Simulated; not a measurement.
The complex Ir vacancy + F interstitial in fcc Ir (the Ir site; off centre in the vacancy) and its isolated parts (the lone F in the octahedral void, the only site given here), neutral cells.

Calculation: PBE, PAW (plane waves to 420 eV). Set-up: 32-site cell; 6×6×6 shifted k-points; no spin–orbit coupling; not converged in cell size; the relaxation kept the symmetry of the starting site.

```csv
defect,charge,"E_f, elements as references (eV)"
Ir vacancy,0,1.58
F interstitial,0,6.23
Ir vacancy + F interstitial,0,1.69
```

Binding energy, the parts less the complex: 1.58 + 6.23 − (1.69) = 6.12 eV, bound.
